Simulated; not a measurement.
Worked example: self-consistent single point of SrCo2P2 (I4mm, 5 atoms in the cell) in the unnamed code.

Method: PBEsol, default PAW files made with PBE (plane waves; the unnamed code).

```yaml
crystal:
  lattice:
    - [-1.89158, 1.89158, 5.71491]
    - [1.89158, -1.89158, 5.71491]
    - [1.89158, 1.89158, -5.71491]
  atoms:
    - { symbol: Sr, position: [0.00438, 0.00438, 0.00000] }
    - { symbol: Co, position: [0.75000, 0.25000, 0.50000], spin: 3.0 }
    - { symbol: Co, position: [0.25000, 0.75000, 0.50000], spin: 3.0 }
    - { symbol: P, position: [0.65404, 0.65404, 0.00000] }
    - { symbol: P, position: [0.34596, 0.34596, 0.00000] }
```
(The spins are starting values, not results.)

Reference input (self-consistent single point, DFT, PBEsol, plane waves, default PAW files made with PBE): basis.ecutwfc = 420 eV; kpoints.mp_grid.grid = 8 8 8; hamiltonian.xc = pbesol; hamiltonian.pseudopotentials = {kind: paw} (the program's default PAW files); magnetization.spin_polarized = true; scf.occupations.method = fermi_dirac; scf.occupations.width = 0.1 eV. This run's input differs from it in these lines:

Unnamed-code input:
```diff
@@ -15,3 +15,3 @@
   mp_grid:
-    grid: [8, 8, 8]
+    grid: [13, 13, 13]
 hamiltonian:
@@ -25,3 +25,3 @@
     method: fermi_dirac
-    width: 0.1
+    width: 0.01
 output:
```

Log, with long lists cut:

```
SCF iter   1: F=—  HF=-15169.260099 eV  |F-HF|=—  |Δ(HF+E_count)|=         —  Δρ=2.87e-1 (↑2.87e-1 ↓7.73e-2)  dr2=3.23e1  dr2_m=2.39e1  M=0.560 μB ∫|m|=1.198 μB  β_m=0.30  ethr=3.10e-3  ⟨swp⟩=9.2  Hψ=74928  notcnv=0  defer=1
Mixer restart at iter 1: flushing history
all-band conjugate gradients solve this SCF's bands
preconditioner: auto → Kerker (q_TF=auto, 2.546 Å⁻¹)
   [... lines left out ...]
SCF iter  12: F=—  HF=-15162.787150 eV  |F-HF|=—  |Δ(HF+E_count)|=   1.19e-8  Δρ=3.91e-6 (↑3.91e-6 ↓6.49e-7)  dr2=1.03e-8  dr2_m=2.78e-9  M=0.948 μB ∫|m|=1.021 μB  β_m=0.94  ethr=4.01e-10  ⟨swp⟩=2.0  Hψ=17411  notcnv=0  defer=1418
SCF iter  13: F=-15162.787150 eV  HF=-15162.787150 eV  |F-HF|=2.14e-9  |Δ(HF+E_count)|=  6.73e-11  Δρ=9.58e-7 (↑8.95e-7 ↓9.58e-7)  dr2=1.99e-9  dr2_m=1.73e-12  M=0.948 μB ∫|m|=1.021 μB  ethr=1.91e-11  ⟨swp⟩=10.5  Hψ=67736  notcnv=0
SCF 1 converged in 13 iterations: F = -15162.787150 eV  dr2 = 1.99e-9
Magnetization: 0.9476 μB (27.4738 up, 26.5262 down)
Absolute magnetization: 1.0214 μB (∫|ρ↑−ρ↓|, with the PAW one-centre terms)
Spin contamination: 0.0175 ħ² per cell (⟨S²⟩ above its minimum at these occupations)
Per-site moments (μB): [0.0104, 0.4484, 0.4484, 0.0039, 0.0042]
Free energy (F): -15162.787150 eV
Internal energy: -15162.786134 eV  (E = F + TS)
E sigma→0 (E₀):  -15162.786642 eV
Entropy (-TS):   -0.001016 eV (-0.203 meV/atom)
Fermi energy:    12.355568 eV
--- Forces (eV/Å), atoms counted from 1 ---
  atom   1  Sr    -0.00000000     0.00000000    -0.19955391
   [... lines left out ...]
  atom   5  P      0.00000000    -0.00000000     0.37756990
--- Stress (GPa, compression-positive) ---
       -2.037869       0.000000      -0.000000
        0.000000      -2.037869       0.000000
       -0.000000      -0.000000      -0.928573
  P = ⅓ Tr σ = -1.6681 GPa (-16.681 kbar)
  The stress holds the Pulay correction. Without it, at fixed plane waves, as pw.x and ABINIT print it: P = -1.7333 GPa
```

The run converged in 13 iterations. Against the reference run the free energy rises by 10.0 meV/atom (the narrower smearing leaves almost no entropy term to lower it), the pressure hardly changes (-1.69 to -1.67 GPa), the largest force goes from 0.409 to 0.378 eV/Å and the net moment grows noticeably (0.16 to 0.19 μB/atom).

The starting cell comes from a database of computed structures (which also holds hypothetical and non-ambient phases and stackings), without a prior relaxation at this level. Its lattice was rescaled by up to half a per cent. One atom was moved a little off its site on purpose. The moments shrank to a small part of their start and stayed parallel on the two Co atoms, a weak ferromagnet. Other magnetic orders weren't tried. The unnamed code's pressure includes its estimate of the finite-basis (Pulay) stress.

Cost on one core of a shared machine: roughly 3 min.
